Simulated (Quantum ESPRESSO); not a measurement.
Quantum ESPRESSO is run on a sheet of W₂C (3 atoms in the cell), and the run fails. The aim is a self-consistent single point with DFT, PBE, plane waves, PseudoDojo stringent norm-conserving (PBE) pseudopotentials.

Cell that was meant: a = 3.1257 Å, b = 3.1257 Å, c = 16.5414 Å, α = 90.00°, β = 90.00°, γ = 120.00°.

Part of the input:

```fortran
    ecutwfc = 85
    occupations = 'smearing'
    smearing = 'fermi-dirac'
/
&electrons
    conv_thr = 1.0d-9
    mixing_beta = 0.3
```

Log, with long lists cut:

```
 %%%%%%%%%%%%%%%%%%%%%%%%%%%%%%%%%%%%%%%%%%%%%%%%%%%%%%%%%%%%%%%%%%%%%%%%%%%%%%
     Error in routine  set_occupations (1):
      smearing requires a value for gaussian broadening (degauss)
 %%%%%%%%%%%%%%%%%%%%%%%%%%%%%%%%%%%%%%%%%%%%%%%%%%%%%%%%%%%%%%%%%%%%%%%%%%%%%%

     stopping ...
```

### Question
From the messages shown, name the fault and mend the input.

### Answer
The fault is smearing without a width. A smearing function needs a non-zero width. To fix it, give the width. The program stopped before any SCF iteration.

An input that runs soundly differs in these lines (not the only fix; some lines may just follow from the change or write a value another way):
```diff
+    degauss = 0.0073499
```

With that input, the run converged in 19 iterations: free energy E − TS -4287.9411 eV; Fermi level (on the code's own zero) 2.21 eV; pressure averaged over the cell with its vacuum -9.86 GPa; largest force (vector length) 2.694 eV/Å (DFT, PBE, plane waves, PseudoDojo stringent norm-conserving (PBE) pseudopotentials).

On the sound input: the starting cell was generated: these elements placed on a structure prototype, without a prior relaxation; it need not be a known phase or ordering of this composition. Its atoms were displaced at random. Spin polarisation is off. Forces in this geometry exceed 1 eV/Å.
